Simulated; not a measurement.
Start from Mg2Ge in the anti-fluorite structure (space group Fm-3m, No. 225; a = 6.3644 Å).

It is then changed as follows: an isotropic linear strain of +0.54 %, atoms relaxed at fixed cell.

Levels (PAW): PBEsol (420 eV, scalar-relativistic without spin-orbit coupling); r2SCAN (500 eV, without spin-orbit coupling); HSE06 (420 eV, without spin-orbit coupling).

At the geometry relaxed with PBEsol, these levels gave the following band gaps, in shuffled order: (a) 0.45 eV, (b) 0.10 eV, (c) 0.52 eV.

### Question
Match each gap to its level.

### Answer
(a) r2SCAN; (b) PBEsol; (c) HSE06.

Single points use the geometry relaxed with PBEsol. HSE06 gaps are upper bounds (no full band path). Stability against distortions was not tested. The zero or small gap of Mg2Ge can change with the level of theory.
